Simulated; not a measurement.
This concerns the adsorption energy of O2 on slab B, per molecule. Reaction: cell B + O2 (gas) → cell A. The sign is products less reactants.

Cell A: a slab of Al2O3 (corundum, R-3c) cut along (0001), 82 atoms, hexagonal cell of 9.62 Å (80.1 Å²), symmetry P1 within 0.02 Å, 9.9 Å thick under 18 Å of vacuum, in-plane vectors held at the crystal's; planes from bottom to top: Al4O12 | Al8 | O12 | Al8 | O12 | Al8 | Al4O12 | O × 2, its two faces unlike (dipole correction applied); added, foreign or displaced atoms, above the top plane and within the planes: seven times Al bound to 3 O at 1.70 Å; O2 bound through O to 1 Al at 2.20 Å; against B it holds O2 more, one O2 to the four Al of the top face; spin state with PBE: parallel moments, net moment 2.0 μB a cell, k-point mesh 3×3×1.
```xyz
82
Lattice="9.6175 0.0000 0.0000 -4.8087 8.3290 0.0000 0.0000 0.0000 27.4582" Properties=species:S:1:pos:R:3 pbc="T T T"
Al     2.4036     1.3867     9.7430
Al    -0.0005     2.7741    10.0200
Al     0.0006    -0.0007     8.7747
Al     0.0050    -0.0051    11.9381
Al     0.0094     2.7731    14.2668
Al     0.0089     0.0004    14.5523
Al     2.4040     1.3869    12.3701
Al     2.4049     1.3871    15.7114
O      0.9043     1.3769    11.0341
O      1.5162     2.7105     8.8688
O      3.1618     0.0931    11.0344
O     -0.7049     4.1192     8.8639
O      3.1450     2.6901    11.0344
O     -0.8143     1.4931     8.8645
O     -1.5119     2.8363    15.4211
O      1.4889    -0.0006    13.2435
O      0.7205     1.4291    15.4142
O     -0.7579     1.2909    13.2600
O      0.8141     4.0526    15.4287
O      1.6597     2.8727    13.2435
Al    -0.0009     5.5507     9.7295
Al    -2.4045     6.9398    10.0201
Al    -2.4051     4.1630     8.7678
Al    -2.4050     4.1628    11.9417
Al    -2.4079     6.9481    14.2671
Al    -2.4048     4.1622    14.5594
Al    -0.0023     5.5547    12.3430
Al     0.0012     5.5516    15.4726
O     -1.5001     5.5413    11.0339
O     -0.8883     6.8757     8.8646
O      0.7549     4.2630    11.0288
O     -3.1078     8.2852     8.8687
O      0.7383     6.8571    11.0335
O     -3.2172     5.6574     8.8638
O     -3.9190     7.0054    15.4275
O     -0.9049     4.1784    13.2592
O     -1.7022     5.5984    15.4201
O     -3.1691     5.4539    13.2594
O     -1.5990     8.2356    15.4159
O     -0.7416     7.0251    13.2600
Al     7.2120     1.3870     9.7295
Al     4.8073     2.7749    10.0202
Al     4.8069    -0.0008     8.7752
Al     4.8083     0.0050    11.9387
Al     4.8009     2.7670    14.2688
Al     4.8011     0.0056    14.5533
Al     7.2162     1.3860    12.3432
Al     7.2133     1.3845    15.4725
O      5.7189     1.3763    11.0290
O      6.3243     2.7124     8.8640
O      7.9738     0.0936    11.0335
O      4.1048     4.1202     8.8646
O      7.9534     2.6899    11.0339
O      3.9939     1.4933     8.8689
O      3.2842     2.8244    15.4184
O      6.3126     0.0133    13.2600
O      5.5087     1.4296    15.4292
O      4.0630     1.2878    13.2438
O      5.6183     4.0530    15.4217
O      6.4759     2.8553    13.2601
Al     4.8086     5.5513     9.7293
Al     2.4037     6.9394    10.0199
Al     2.4036     4.1617     8.7755
Al     2.3975     4.1600    11.9389
Al     2.4034     6.9384    14.2708
Al     2.4021     4.1508    14.5539
Al     4.8055     5.5474    12.3426
Al     4.8068     5.5518    15.4701
O      3.3076     5.5381    11.0335
O      3.9200     6.8772     8.8652
O      5.5663     4.2575    11.0338
O      1.6995     8.2837     8.8651
O      5.5460     6.8495    11.0289
O      1.5916     5.6574     8.8652
O      0.8841     7.0087    15.4214
O      3.9021     4.1721    13.2608
O      3.1033     5.5876    15.4214
O      1.6380     5.4578    13.2602
O      3.2240     8.2199    15.4207
O      4.0689     7.0164    13.2597
O      2.3656     1.3389    17.9150
O      2.8381     2.1793    18.6672
```

Cell B: a slab of Al2O3 (corundum, R-3c) cut along (0001), 80 atoms, hexagonal cell of 9.62 Å (80.1 Å²), symmetry P-3 within 0.02 Å, 6.7 Å thick under 18 Å of vacuum, in-plane vectors held at the crystal's; planes from bottom to top: Al4O12 | Al8 | O12 | Al8 | O12 | Al8 | Al4O12; added, foreign or displaced atoms, within the planes: eight times Al bound to 3 O at 1.70 Å; spin state with PBE: run without spin, k-point mesh 3×3×1.
```
CELL_PARAMETERS angstrom
      9.61749     0.00000     0.00000
     -4.80874     8.32899     0.00000
      0.00000     0.00000    24.25640
ATOMIC_POSITIONS crystal
  Al 0.33333 0.16667 0.40061
  Al 0.16667 0.33333 0.41237
  Al 0.00000 0.00000 0.36104
  Al 0.00000 0.00000 0.49150
  Al 0.16667 0.33333 0.58763
  Al 0.00000 0.00000 0.59939
  Al 0.33333 0.16667 0.50850
  Al 0.33333 0.16667 0.63896
  O  0.17687 0.16535 0.45415
  O  0.32056 0.32572 0.36483
  O  0.33465 0.01152 0.45415
  O  0.17428 0.49484 0.36483
  O  0.48848 0.32313 0.45415
  O  0.00516 0.17944 0.36483
  O  0.01277 0.34094 0.63517
  O  0.15646 0.00131 0.54585
  O  0.15906 0.17183 0.63517
  O  0.99869 0.15515 0.54585
  O  0.32817 0.48723 0.63517
  O  0.34485 0.34354 0.54585
  Al 0.33333 0.66667 0.40061
  Al 0.16667 0.83333 0.41237
  Al 0.00000 0.50000 0.36104
  Al 0.00000 0.50000 0.49150
  Al 0.16667 0.83333 0.58763
  Al 0.00000 0.50000 0.59939
  Al 0.33333 0.66667 0.50850
  Al 0.33333 0.66667 0.63896
  O  0.17687 0.66535 0.45415
  O  0.32056 0.82572 0.36483
  O  0.33465 0.51152 0.45415
  O  0.17428 0.99484 0.36483
  O  0.48848 0.82313 0.45415
  O  0.00516 0.67944 0.36483
  O  0.01277 0.84094 0.63517
  O  0.15646 0.50131 0.54585
  O  0.15906 0.67183 0.63517
  O  0.99869 0.65515 0.54585
  O  0.32817 0.98723 0.63517
  O  0.34485 0.84354 0.54585
  Al 0.83333 0.16667 0.40061
  Al 0.66667 0.33333 0.41237
  Al 0.50000 0.00000 0.36104
  Al 0.50000 0.00000 0.49150
  Al 0.66667 0.33333 0.58763
  Al 0.50000 0.00000 0.59939
  Al 0.83333 0.16667 0.50850
  Al 0.83333 0.16667 0.63896
  O  0.67687 0.16535 0.45415
  O  0.82056 0.32572 0.36483
  O  0.83465 0.01152 0.45415
  O  0.67428 0.49484 0.36483
  O  0.98848 0.32313 0.45415
  O  0.50516 0.17944 0.36483
  O  0.51277 0.34094 0.63517
  O  0.65646 0.00131 0.54585
  O  0.65906 0.17183 0.63517
  O  0.49869 0.15515 0.54585
  O  0.82817 0.48723 0.63517
  O  0.84485 0.34354 0.54585
  Al 0.83333 0.66667 0.40061
  Al 0.66667 0.83333 0.41237
  Al 0.50000 0.50000 0.36104
  Al 0.50000 0.50000 0.49150
  Al 0.66667 0.83333 0.58763
  Al 0.50000 0.50000 0.59939
  Al 0.83333 0.66667 0.50850
  Al 0.83333 0.66667 0.63896
  O  0.67687 0.66535 0.45415
  O  0.82056 0.82572 0.36483
  O  0.83465 0.51152 0.45415
  O  0.67428 0.99484 0.36483
  O  0.98848 0.82313 0.45415
  O  0.50516 0.67944 0.36483
  O  0.51277 0.84094 0.63517
  O  0.65646 0.50131 0.54585
  O  0.65906 0.67183 0.63517
  O  0.49869 0.65515 0.54585
  O  0.82817 0.98723 0.63517
  O  0.84485 0.84354 0.54585
```

Reference: an isolated O2 molecule (triplet) in a box of 11 × 11 × 13 Å.

All numbers come from an electronic-structure code, plane waves with PAW, the program's default PAW set, cutoff 420 eV, 500 eV for r2SCAN. The structures are at rest with PBE, within the held lattices; other levels are single points on them. HSE06 runs on coarser k-point meshes, mended by the PBE difference between the two meshes. Neutral cells; Fermi-Dirac smearing of at most 0.05 eV in the solids, energies taken to zero width. The lattices are those relaxed with PBE, so at other levels the solids can be strained, which adds to the spread. Larger cells are relaxed from a start prepared with the learned potential CHGNet, on a coarser mesh till forces fall under 0.03 eV/Å, which some starts already meet. A dispersion term (D3(BJ), or D4 for r2SCAN) was computed beside these levels and is taken off wherever the name lacks it. The PAW files were made for PBE and serve at the other functionals too. Space groups of crystals are read within 0.01 Å. No zero-point or thermal terms. Cells are local rest points, mostly with their start's symmetry. No search over spin orders was made beyond those shown. Values are for these cell sizes. Cell B has symmetry P-3 within 0.02 Å and got no random move, so less symmetric positions, which may lie lower, weren't tried.

**Question.** What is the computed value (r2SCAN)?

**Answer.** -0.20 eV, for cell B + O2 (gas) → cell A.

**Question.** How does the value move with the functional?

**Answer.** 
| Level | value (eV) | less r2SCAN |
|---|---|---|
| PBE | -0.13 | 0.07 |
| HSE06 | -0.08 | 0.12 |

The levels shown span 0.12 eV, from r2SCAN (-0.20) to HSE06 (-0.08).
